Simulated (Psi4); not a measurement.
Psi4 1.11, HF/def2-svp: Ti(O)(F)(Cp) ([O]=[Ti+][F].c1cc[cH-]c1), 13 atoms. The geometry is a generated start, not checked to be a minimum at this level.

| Property | Result |
|---|---|
| task | energy |
| method | scf |
| basis | def2-svp |
| memory | 3 GB |
| maxiter | 100 |
| keys of the molecule block | symmetry c1 |
| scf_type | df (default) |
| e_convergence | 1e-06 (default) |
| d_convergence | 1e-06 (default) |
| basis functions | 154 |

```xyz
13

Ti    -0.9691     0.2048     0.9715
O     -1.9674    -0.8208     1.6368
F     -1.2227     1.7962     1.5987
C      0.4520     1.0603    -0.6613
C     -0.4604     0.1283    -1.2207
C     -0.1862    -1.1445    -0.6401
C      0.8343    -0.9712     0.3311
C      1.2267     0.4000     0.3075
H      0.5658     2.0907    -0.9651
H     -1.0942     0.2987    -2.0915
H     -0.6065    -2.0910    -0.9551
H      1.3550    -1.7732     0.8477
H      2.0728     0.8217     0.8405
```

Charge 0 and multiplicity 1 are set for this test and not shown to be the ground state.

With the defaults (damping_percentage = 0, diis = true, scf_initial_accelerator = adiis, level_shift = 0, level_shift_cutoff = 0.01, guess = auto, which took SAD, diis_max_vecs = 10, soscf = false, soscf_start_convergence = 0.01) it converges in 11 SCF iterations. One run each on 2 threads, with these changes:
- damping_percentage = 60, diis = false, scf_initial_accelerator = none
- damping_percentage = 60
- soscf = true, soscf_start_convergence = 0.1
- level_shift = 0.1, level_shift_cutoff = 0.001
- scf_initial_accelerator = ediis
- diis_max_vecs = 6
- guess = core
- guess = modhuckel
- diis_max_vecs = 20

Task: Which runs fail or end elsewhere than the default run?

Result: No convergence: damping_percentage = 60; damping_percentage = 60, diis = false, scf_initial_accelerator = none (the run ends without SCF convergence in 100 iterations). The rest reach the solution of the defaults.

```
setting                                                                SCF iterations  JK calls             end
---------------------------------------------------------------------  --------------  --------  --------------
soscf = true, soscf_start_convergence = 0.1                                         6        22   same solution
the defaults                                                                       11        12   same solution
level_shift = 0.1, level_shift_cutoff = 0.001                                      11        12   same solution
scf_initial_accelerator = ediis                                                    11        12   same solution
diis_max_vecs = 6                                                                  11        12   same solution
diis_max_vecs = 20                                                                 11        12   same solution
guess = modhuckel                                                                  13        42   same solution
guess = core                                                                       17        17   same solution
damping_percentage = 60                                                           100       101  no convergence
damping_percentage = 60, diis = false, scf_initial_accelerator = none             100       101  no convergence
```

An SOSCF iteration holds several JK calls; a Hückel guess adds calls on atoms.
